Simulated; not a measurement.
A bare Li wire along [100], 9 atoms a period, stretched and compressed along its axis from its relaxed period of 3.312 Å, atoms relaxed at each length.

Computed with PBE (plane waves to 420 eV, PAW). Mesh 1×1×18. No spin polarisation. Isolated but for its images some 11 Å away. An idealised model, cut from the bulk lattice. Only distortions within the start's symmetry and period were free. Buckling under compression is shut out by symmetry and the short period. Energies are free energies at a Fermi–Dirac width of 0.05 eV, from the unstrained cell.

```csv
strain (%),energy (meV a period),axial force (nN)
-3.0,+11,-0.41
-1.5,+2,-0.18
0.0,0,-0.03
+1.5,+2,+0.16
+3.0,+7,+0.27
+6.0,+34,+0.61
```
